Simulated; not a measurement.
Checking a run of the unnamed code on Sb2Se3 (Pnma, 20 atoms in the cell). The aim is a self-consistent single point with DFT, PBE, plane waves, PAW files.

Cell that was meant: a = 12.2347 Å, b = 3.9603 Å, c = 11.5930 Å, α = 90.00°, β = 90.00°, γ = 90.00°.

Part of the input:

Unnamed-code input:
```yaml
    - { symbol: Se, position: [0.37265000, 0.25000000, 0.94590000] }
    - { symbol: Se, position: [0.87265000, 0.25000000, 0.55410000] }
    - { symbol: Se, position: [0.12735000, 0.75000000, 0.44590000] }
basis:
  ecutwfc: 145.0
kpoints:
  mp_grid: { grid: [1, 3, 1] }
hamiltonian:
```

The program printed (abridged):

```
   [... lines left out ...]
Symmetry: 8 space group operations
Space group: Pnma (ITA 62), of the structure as read, at distance tolerance 8.3e-5 Å
k-points: 2 of 3
Initial density: superposition of atomic densities (chi_scale 0.1, normalization cell, long waves kept (reshape's long-wave potential 0.04 eV rms))
Initial wavefunctions: pseudopotential atomic-orbital guess
Eigensolver: davidson
Functional: x = pbe(κ = 0.804, μ = 0.2195149727645171), c = pbe(β = 0.06672455060314922)
SCF iter   1: F=—  HF=-117059.624672 eV  |F-HF|=—  |Δ(HF+E_count)|=         —  Δρ=1.25e-1  dr2=4.94e1  ethr=3.10e-3  ⟨swp⟩=4.0  Hψ=1076  notcnv=0  defer=54
all-band conjugate gradients solve this SCF's bands
preconditioner: auto → Resta (q_TF=auto, 2.474 Å⁻¹)
SCF iter   2: F=—  HF=-116976.371252 eV  |F-HF|=—  |Δ(HF+E_count)|=    8.33e1  Δρ=5.59e-2  dr2=1.06e1  ethr=3.10e-3  ⟨swp⟩=3.0  Hψ=761  notcnv=0  defer=58
   [... lines left out ...]
SCF iter   8: F=—  HF=-116961.731251 eV  |F-HF|=—  |Δ(HF+E_count)|=   2.44e-3  Δρ=2.80e-5  dr2=8.06e-6  ethr=1.05e-8  ⟨swp⟩=2.0  Hψ=561  notcnv=0  defer=54
SCF iter   9: F=—  HF=-116961.731260 eV  |F-HF|=—  |Δ(HF+E_count)|=   9.39e-6  Δρ=7.22e-6  dr2=2.77e-7  ethr=2.58e-9  ⟨swp⟩=2.0  Hψ=424  notcnv=0  defer=54
SCF iter  10: F=-116961.731262 eV  HF=-116961.731262 eV  |F-HF|=7.41e-8  |Δ(HF+E_count)|=   1.58e-6  Δρ=1.36e-6  dr2=1.04e-8  ethr=3.21e-11  ⟨swp⟩=9.5  Hψ=1585  notcnv=0
SCF 1 converged in 10 iterations: F = -116961.731262 eV  dr2 = 1.04e-8
Free energy (F): -116961.731262 eV
Internal energy: -116961.731262 eV  (E = F + TS)
E sigma→0 (E₀):  -116961.731262 eV
Fermi energy:    7.208979 eV
--- Forces (eV/Å), atoms counted from 1 ---
  atom   1  Sb     1.31549083    -0.00000000    -0.75116540
  atom   2  Sb    -1.31549083    -0.00000000     0.75116540
  atom   3  Sb    -1.31549083    -0.00000000    -0.75116540
  atom   4  Sb     1.31549083     0.00000000     0.75116540
  atom   5  Sb    -2.48538562     0.00000000     0.55316720
  atom   6  Sb     2.48538562    -0.00000000    -0.55316720
  atom   7  Sb     2.48538562     0.00000000     0.55316720
  atom   8  Sb    -2.48538562     0.00000000    -0.55316720
   [... lines left out ...]
  atom  20  Se    -0.10509170     0.00000000     1.87022091
--- Stress (GPa, compression-positive) ---
       12.509855      -0.000000       0.000000
       -0.000000       3.550886      -0.000000
        0.000000      -0.000000      10.599787
  P = ⅓ Tr σ = 8.8868 GPa (88.868 kbar)
  The stress holds the Pulay correction. Without it, at fixed plane waves, as pw.x and ABINIT print it: P = -564.6905 GPa
```

### Question
Is this run sound? If not, what is wrong?

### Answer
The run is not sound. The fault is a basis or grid far too coarse for these potentials. Far below the cutoff that the potentials were made for, the basis cannot represent the orbitals near the nuclei, and energies, forces and above all the stress go wrong. To fix it, restore the cutoff that the potentials need and check convergence. The run converged in 10 iterations without an error; against the sound input the free energy rises by 27.4 eV/atom, the pressure goes from 3.11 to 8.89 GPa, the largest force goes from 0.553 to 2.546 eV/Å and the gap on the mesh goes from 1.281 to 1.557 eV. At a fixed set of plane waves, without the program's Pulay estimate, the pressure is -564.69 GPa against 3.09 GPa.

An input that runs soundly differs in these lines (not the only fix; some lines may just follow from the change or write a value another way):
```diff
-basis:
-  ecutwfc: 145.0
```

With that input, the run converged in 10 iterations: free energy E − TS (on the zero of these files) -117510.5939 eV; top of the valence band (on the code's own zero) 7.73 eV; gap on the k-point mesh 1.28 eV; pressure 3.11 GPa; largest force (vector length) 0.553 eV/Å (DFT, PBE, plane waves, PAW files).

On the sound input: the starting cell comes from a database of computed structures (which also holds hypothetical and non-ambient phases and stackings), without a prior relaxation at this level. Its lattice was rescaled by a random factor within 2.5 % of one. Spin-orbit coupling is off. With a pressure of about 3 GPa the cell is away from its equilibrium volume at this level. The unnamed code's pressure includes its estimate of the finite-basis (Pulay) stress.
